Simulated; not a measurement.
**ZrN under a change: pressure 60 GPa**

Start from ZrN in the rock salt structure (space group Fm-3m, No. 225; a = 4.586 Å).

Now apply this change: a hydrostatic pressure of 60 GPa.

All numbers come from r2SCAN/PAW, no SOC. Settings: 17×17×17 k-points, 0.05 eV Fermi–Dirac smearing.

The volume per atom drops by 1.81 Å³ (12.06 Å³ → 10.25 Å³) and the density increases by 1.277 g/cm³ (7.25 g/cm³ → 8.52 g/cm³). The shortest interatomic distance falls by 0.121 Å (2.293 Å → 2.172 Å) and the band gap is still zero.

Final structure:

```xyz
2
Lattice="0.0000 2.1723 2.1723 2.1723 0.0000 2.1723 2.1723 2.1723 0.0000" Properties=species:S:1:pos:R:3 pbc="T T T"
N      0.0000     0.0000     0.0000
Zr     2.1723     2.1723     2.1723
```

Load acts through the strain it causes; cell and atoms are relaxed under it. Whether these cells are dynamically stable was not tested. No other phases were tried under pressure. The final runs are not spin-polarised. An odd electron count without spin: ZrN.
